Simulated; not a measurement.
## LiTaO3: response to strain

Start from LiTaO$_{3}$ (space group R3c, No. 161).

```
LiTaO3
1.0
    2.59590     1.49875     4.64067
   -2.59590     1.49875     4.64067
    0.00000    -2.99749     4.64067
Li Ta O
2 2 6
Direct
  0.70567   0.70567   0.70567
  0.20567   0.20567   0.20567
  0.98777   0.98777   0.98777
  0.48777   0.48777   0.48777
  0.62568   0.86923   0.26136
  0.86923   0.26136   0.62568
  0.26136   0.62568   0.86923
  0.76136   0.36923   0.12568
  0.36923   0.12568   0.76136
  0.12568   0.76136   0.36923
```

Cartesian axes are those of the cell as printed.

Strains are applied to the cell and any free atomic positions relax.

The values are results of Kohn–Sham DFT with the PBE functional, run with PAW and 420 eV plane waves, spin-orbit coupling left out, not measurements.

Notes on the quantities. energy relative to the base: free energy F; band gap: an upper bound: an edge found on the path is not a true extremum; the base alone; pressure: mean of the normal stresses, compression positive.

```
case                            energy relative to the base  volume per atom  band gap   pressure
------------------------------  ---------------------------  ---------------  --------  ---------
base                                             0 meV/atom         10.83 Å³   3.80 eV  -0.01 GPa
isotropic strain +3.88 %                                  ?         12.14 Å³   3.68 eV          ?
uniaxial strain ε_xx = −2.96 %                +6.8 meV/atom         10.51 Å³   3.80 eV   3.75 GPa
tensor shear ε_xy = −0.89 %                   +0.9 meV/atom         10.83 Å³   3.76 eV   0.02 GPa
```

Q: Some entries are withheld; estimate them.

A: 
- isotropic strain +3.88 %, energy relative to the base: +43 meV/atom
- isotropic strain +3.88 %, pressure: -8.22 GPa

With Ta present, leaving out spin-orbit coupling can change the band edges. Whether these cells are dynamically stable was not tested.
